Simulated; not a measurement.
wurtzite ZnO, (0001) cell, strained to GaN -3.0% (held in plane at the lattice of GaN strained by -3 %): strain -4.81 and -4.81 % in plane, +4.27 % along the normal after relaxing.

```yaml
crystal:
  lattice:
    - [3.12160, 0.00000, 0.00000]
    - [-1.56080, 2.70338, 0.00000]
    - [0.00000, 0.00000, 5.52000]
  atoms:
    - { symbol: Zn, position: [0.33333, 0.66667, 0.00972] }
    - { symbol: O, position: [0.33333, 0.66667, 0.36628] }
    - { symbol: Zn, position: [0.66667, 0.33333, 0.50972] }
    - { symbol: O, position: [0.66667, 0.33333, 0.86628] }
```

Methods: PBE (plane waves to 420 eV, PAW); r2SCAN (plane waves to 500 eV, PAW); PBE with spin-orbit coupling (plane waves to 420 eV, PAW); HSE06 (plane waves to 420 eV, PAW); HSE06 with spin-orbit coupling (plane waves to 420 eV, PAW). Geometries and values that name no level are of the first. Values not marked SOC have no spin–orbit coupling; PBE gaps are too small against experiment. Its k-point mesh 12×12×6, Fermi–Dirac width 0.01 eV. HSE06 ran on meshes of its own (9×9×4, 6×6×3); its edges and gaps are taken over the mesh and over extra points off it, mostly where PBE has its edges.

All levels ran on one geometry.

| level | mesh | gap (eV) | valence edge over the mean potential (eV) | conduction edge (eV) |
|---|---|---|---|---|
| PBE | 12×12×6 | 0.65 | 3.74 | 4.39 |
| r2SCAN | 12×12×6 | 1.09 | 3.36 | 4.45 |
| HSE06 | 9×9×4 | ? | ? | ? |
| PBE+SOC | 12×12×6 | 0.64 | 3.75 | 4.39 |
| HSE06+SOC | 6×6×3 | ? | ? | ? |

Problem. Complete the blanks.

Solution. 
- HSE06, gap (eV): 2.34
- HSE06, valence edge over the mean potential (eV): 2.46
- HSE06, conduction edge (eV): 4.80
- HSE06+SOC, gap (eV): 2.34
- HSE06+SOC, valence edge over the mean potential (eV): 2.46
- HSE06+SOC, conduction edge (eV): 4.81
